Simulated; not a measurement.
This concerns the formation energy of YScSi2 (Pmma) from the elements. Reaction: Sc (hcp) + Y (hcp) + 2 Si (diamond) → YScSi2 (Pmma). Negative: the products are lower in energy. The value is per atom of the solid.

YScSi2 (Pmma), 16 atoms in the cell; this is a structure built by hand that this text hasn't matched to a measured one, k-point mesh 10×8×2 on the run's own vectors.
```yaml
crystal:
  lattice:
    - [3.76000, 0.00000, 0.00000]
    - [0.00000, 4.15117, 0.00000]
    - [0.00000, 0.00000, 20.48099]
  atoms:
    - { symbol: Sc, position: [0.75000, 0.50000, 0.93414] }
    - { symbol: Sc, position: [0.25000, 0.00000, 0.82629] }
    - { symbol: Si, position: [0.75000, 0.50000, 0.79945] }
    - { symbol: Si, position: [0.25000, 0.00000, 0.96083] }
    - { symbol: Sc, position: [0.75000, 0.00000, 0.17371] }
    - { symbol: Sc, position: [0.25000, 0.50000, 0.06586] }
    - { symbol: Si, position: [0.75000, 0.00000, 0.03917] }
    - { symbol: Si, position: [0.25000, 0.50000, 0.20055] }
    - { symbol: Y, position: [0.75000, 0.50000, 0.42627] }
    - { symbol: Y, position: [0.25000, 0.00000, 0.31329] }
    - { symbol: Si, position: [0.75000, 0.50000, 0.27881] }
    - { symbol: Si, position: [0.25000, 0.00000, 0.46093] }
    - { symbol: Y, position: [0.75000, 0.00000, 0.68671] }
    - { symbol: Y, position: [0.25000, 0.50000, 0.57373] }
    - { symbol: Si, position: [0.75000, 0.00000, 0.53907] }
    - { symbol: Si, position: [0.25000, 0.50000, 0.72119] }
```

Sc (hcp, P6₃/mmc), 2 atoms in the cell, k-point mesh 24×24×12 on the run's own vectors. Conventional cell: a = b = 3.3177 Å, c = 5.1849 Å, α = β = 90.00°, γ = 120.00°.

Y (hcp, P6₃/mmc), 2 atoms in the cell, k-point mesh 24×24×10 on the run's own vectors. Conventional cell: a = b = 3.6523 Å, c = 5.6999 Å, α = β = 90.00°, γ = 120.00°.

Si (diamond, Fd-3m), 2 atoms in the cell, k-point mesh 10×10×10 on the run's own vectors. Conventional cell: a = 5.4700 Å, b = 5.4700 Å, c = 5.4700 Å, α = 90.00°, β = 90.00°, γ = 90.00°.

Plane-wave PAW calculations with the program, its default PAW set, cutoff 420 eV. The structures are at rest with PBE. Neutral cells; Fermi-Dirac smearing of at most 0.10 eV in the solids, energies taken to zero width. A dispersion term (D3(BJ), or D4 for r2SCAN) was computed beside these levels and is taken off wherever the name lacks it. Static lattices, no vibrational contributions. Cells are local rest points, mostly with their start's symmetry.

Problem. What value does PBE give?

Solution. -0.83 eV/atom, for Sc (hcp) + Y (hcp) + 2 Si (diamond) → YScSi2 (Pmma).
